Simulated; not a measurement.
AlN in the zinc blende type, held in plane at the (001) lattices named and relaxed along the normal at PBE; tensile side. Left out are strains over 5 %, unequal in-plane strains and gaps under 0.1 eV.

Values marked by level come from PBE (plane waves to 420 eV, PAW); HSE06 with spin-orbit coupling (plane waves to 420 eV, PAW). Geometries and values that name no level are of the first. Values not marked SOC have no spin–orbit coupling; PBE gaps are too small against experiment. HSE06 ran on meshes of its own (5×5×4); its edges and gaps are taken over the mesh and over extra points off it, mostly where PBE has its edges.

```
in-plane lattice of  in-plane strain (%)  HSE06+SOC gap (eV)
-------------------  -------------------  ------------------
GaN -3 %                          0.2100                4.50
AlN +1 %                           1.000                4.40
AlN +2 %                           2.000            withheld
GaN -1 %                           2.270                4.26
AlN +3 %                           3.000                4.19
GaN                                3.300                4.16
```

**Question.** Fit y = a + b x to the rows shown by least squares, with x the second column and y the third, and predict the withheld row.

**Answer.** The fit gives a = 4.516 and b = -0.109, with a root-mean-square miss of 0.006 on the rows shown. At x = 2.000 it predicts 4.30; the run gives 4.29, a miss of +0.01.
